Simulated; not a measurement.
Consider MgTe in the wurtzite structure (space group P6_3mc, No. 186; a = 4.561 Å, c = 7.413 Å).

The values are results of PBEsol/PAW, without spin-orbit coupling, not measurements.

One change was made to it. Results:

The lattice parameter a rises by 0.022 Å (4.561 Å → 4.583 Å); the band gap drops by 1.70 eV, from 2.39 eV to 0.69 eV.

Q: What was done to the base?
(A) Te → Se
(B) Mg → Cd
(C) Mg → Lu

A: B, Mg → Cd. For comparison, the band gap in the other runs: Te → Se gives 2.52 eV; Mg → Lu gives zero.

Spin-orbit coupling, missing from the scalar runs, can matter with Te. Stability against distortions was not tested. As relaxed here, LuTe is a hypothetical phase, not in the database extracts checked. For CdTe and MgSe in this form, whether it has been made was not checked. The final runs are not spin-polarised. LuTe changed shape or symmetry markedly on relaxing and may have left the parent's structure type. This is not the structure that CdTe has at room temperature and ambient pressure. This is not the structure that MgSe has at room temperature and ambient pressure.
